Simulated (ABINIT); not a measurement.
ABINIT run on ScIr3 (Pm-3m, 4 atoms in the cell): self-consistent single point

Level of theory: LDA (PW92), norm-conserving pseudopotentials (PseudoDojo nc-sr-04 LDA standard) (plane waves; ABINIT 10.0.3).

The input file:

```
# ScIr3, PseudoDojo nc-sr-04 LDA standard
pp_dirpath "./"
pseudos "Sc.upf, Ir.upf"
acell 3.8483310000 3.8483310000 3.8483310000 Angstrom
rprim
         1.0000000000    0.0000000000    0.0000000000
         0.0000000000    1.0000000000    0.0000000000
         0.0000000000    0.0000000000    1.0000000000
natom 4
ntypat 2
znucl 21 77
typat 1 2 2 2
xred
         0.0000000000    0.0000000000    0.0000000000
         0.0000000000    0.5000000000    0.5000000000
         0.5000000000    0.0000000000    0.5000000000
         0.5000000000    0.5000000000    0.0000000000
ecut 1061 eV
ixc 7
occopt 3
tsmear 0.00499791
nband 40
kptopt 1
ngkpt 6 6 6
nshiftk 1
shiftk 0 0 0
nstep 100
tolvrs 1.0e-11
prtwf 0
prtden 0
enunit 1
```

The program printed (abridged):

```
 Symmetries : space group Pm -3 m (#221); Bravais cP (primitive cubic)

 -outvars: echo values of preprocessed input variables --------
            acell      7.2722916587E+00  7.2722916587E+00  7.2722916587E+00 Bohr
             ecut      3.89910342E+01 Hartree
           enunit           1
              ixc           7
         kptrlatt        6    0    0      0    6    0      0    0    6
          kptrlen      4.36337500E+01
            natom           4
            nband          40
            ngfft          45      45      45
             nkpt          20
            nstep         100
             nsym          48
           ntypat           2
           occopt           3
          spgroup         221
           tolvrs      1.00000000E-11
           tsmear      4.99791000E-03 Hartree
            typat      1  2  2  2
             xred      0.0000000000E+00  0.0000000000E+00  0.0000000000E+00
                       0.0000000000E+00  5.0000000000E-01  5.0000000000E-01
                       5.0000000000E-01  0.0000000000E+00  5.0000000000E-01
                       5.0000000000E-01  5.0000000000E-01  0.0000000000E+00
            znucl       21.00000   77.00000

== DATASET  1 ==================================================================

 Exchange-correlation functional for the present dataset will be:
  LDA: Perdew-Wang 92 LSD fit to Ceperley-Alder data - ixc=7
 Citation for XC functional:
  J.P.Perdew and Y.Wang, PRB 45, 13244 (1992)

 Real(R)+Recip(G) space primitive vectors, cartesian coordinates (Bohr,Bohr^-1):
 R(1)=  7.2722917  0.0000000  0.0000000  G(1)=  0.1375082  0.0000000  0.0000000
 R(2)=  0.0000000  7.2722917  0.0000000  G(2)=  0.0000000  0.1375082  0.0000000
 R(3)=  0.0000000  0.0000000  7.2722917  G(3)=  0.0000000  0.0000000  0.1375082
 Unit cell volume ucvol=  3.8460406E+02 bohr^3
 Angles (23,13,12)=  9.00000000E+01  9.00000000E+01  9.00000000E+01 degrees

 getcut: wavevector=  0.0000  0.0000  0.0000  ngfft=  45  45  45
         ecut(hartree)=     38.991   => boxcut(ratio)=   2.15245

12 -1012 2 -1 1622                            pspcod,pspxc,lmax,lloc,mmax
     nproj     2     2     2     0

12 -1012 3 -1 1296                            pspcod,pspxc,lmax,lloc,mmax
     nproj     2     2     2     2

   5.97369636E+03                                ecore*ucvol(ha*bohr**3)

_setup2: Arith. and geom. avg. npw (full set) are    4469.829    4469.812

--- !BeginCycle
solver: {iscf: 7, nstep: 100, nline: 4, wfoptalg: 0, }
tolerances: {tolvrs: 1.00E-11, }
...

     iter   Etot(hartree)      deltaE(h)  residm     vres2
 ETOT  1  -393.10372745260    -3.931E+02 3.311E-01 2.278E+02
 ETOT  2  -393.27288708735    -1.692E-01 8.611E-02 4.639E+02
 ETOT  3  -393.34301367395    -7.013E-02 1.705E-02 1.352E+01
 ETOT  4  -393.34528375083    -2.270E-03 3.533E-03 5.984E-02
 ETOT  5  -393.34529069158    -6.941E-06 2.154E-03 5.830E-03
 ETOT  6  -393.34529160118    -9.096E-07 1.578E-03 4.056E-05
 ETOT  7  -393.34529160774    -6.564E-09 1.502E-03 1.701E-06
 ETOT  8  -393.34529160797    -2.222E-10 9.106E-04 1.368E-08
 ETOT  9  -393.34529160795     1.700E-11 7.672E-04 1.425E-10
 ETOT 10  -393.34529160795    -5.059E-12 4.266E-04 1.328E-13

 At SCF step   10       vres2   =  1.33E-13 < tolvrs=  1.00E-11 =>converged.

 Cartesian components of stress tensor (hartree/bohr^3)
  sigma(1 1)= -1.71492396E-04  sigma(3 2)=  0.00000000E+00
  sigma(2 2)= -1.71492396E-04  sigma(3 1)=  0.00000000E+00
  sigma(3 3)= -1.71492396E-04  sigma(2 1)=  0.00000000E+00

 ----iterations are completed or convergence reached----

 reduced coordinates (array xred) for    4 atoms
       0.000000000000      0.000000000000      0.000000000000
       0.000000000000      0.500000000000      0.500000000000
       0.500000000000      0.000000000000      0.500000000000
       0.500000000000      0.500000000000      0.000000000000
 cartesian forces (eV/Angstrom) at end:
    1     -0.00000000000000    -0.00000000000000    -0.00000000000000
    2     -0.00000000000000    -0.00000000000000    -0.00000000000000
    3     -0.00000000000000    -0.00000000000000    -0.00000000000000
    4     -0.00000000000000    -0.00000000000000    -0.00000000000000
 frms,max,avg= 0.0000000E+00 0.0000000E+00   0.000E+00  0.000E+00  0.000E+00 e/A
 length scales=  7.272291658694  7.272291658694  7.272291658694 bohr
              =  3.848331000000  3.848331000000  3.848331000000 angstroms
 Fermi (or HOMO) energy (eV) =  15.72770   Average Vxc (eV)= -14.63968
 Eigenvalues (   eV  ) for nkpt=  20  k points:
 kpt#   1, nband= 40, wtk=  0.00463, kpt=  0.0000  0.0000  0.0000 (reduced coord)
 -76.45812  -76.39435  -76.39435  -33.46630  -33.46630  -33.46630  -33.08081  -33.08081
 -33.08081  -32.94012  -32.94012  -32.94012  -31.79099  -10.80108  -10.80108  -10.80108
   6.26471    9.13457    9.53324    9.53324    9.83803    9.83803    9.83803   13.69708
  13.69708   13.69708   15.90555   15.90555   17.36175   17.92375   17.92375   17.92375
  18.86744   18.86744   18.86744   20.40554   20.40554   21.51127   21.51127   21.51127
 prteigrs : prtvol=0 or 1, do not print more k-points.

--- !EnergyTerms
comment             : Components of total free energy in Hartree
kinetic             :  1.14612890110004E+02
hartree             :  5.49420211638943E+01
xc                  : -7.21362053452045E+01
Ewald energy        : -3.07119929553258E+02
psp_core            :  1.55320678571151E+01
local_psp           : -2.19049250283346E+02
non_local_psp       :  1.98811167654551E+01
internal            : -3.93337289285340E+02
'-kT*entropy'       : -8.00232261469864E-03
total_energy        : -3.93345291607955E+02
total_energy_eV     : -1.07034697194677E+04
band_energy         : -2.98237535722141E+01
...

-Cartesian components of stress tensor (GPa)         [Pressure=  5.0455E+00 GPa]
- sigma(1 1)= -5.04547963E+00  sigma(3 2)=  0.00000000E+00
- sigma(2 2)= -5.04547963E+00  sigma(3 1)=  0.00000000E+00
- sigma(3 3)= -5.04547963E+00  sigma(2 1)=  0.00000000E+00

 Calculation completed.
```

The run converged in 10 iterations.

The starting cell comes from a database of computed structures (which also holds hypothetical and non-ambient phases and stackings), without a prior relaxation at this level. Its lattice was rescaled by a random factor within 2.5 % of one. Spin polarisation is off. With a pressure of about 5 GPa the cell is away from its equilibrium volume at this level.

Cost on one core of a shared machine: roughly 80 s.
